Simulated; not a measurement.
Base system: YN in the rock salt structure (space group Fm-3m, No. 225; a = 4.896 Å). Axes: x, y, z lie along the cube axes.

Method: Kohn–Sham DFT with the r2SCAN functional, run with PAW and 500 eV plane waves, no SOC.

It is then changed as follows: the cell is compressed by 1.45 % along z with no lateral relaxation; the atoms relax in the strained cell.

Question: Predict the stress tensor and what it implies for the stiffness.

Answer: Stress of the strained cell less that of the base (GPa, compression positive):
```
   1.29    0.00    0.00
   0.00    1.29    0.00
   0.00    0.00    5.32
```

Then −Δσ_ii/ε with ε = -0.0145 gives secant stiffness values (nonlinear terms included at this strain): C33 ≈ 367 GPa, C13 ≈ 89 GPa and C23 ≈ 89 GPa.

Whether these cells are dynamically stable was not tested.
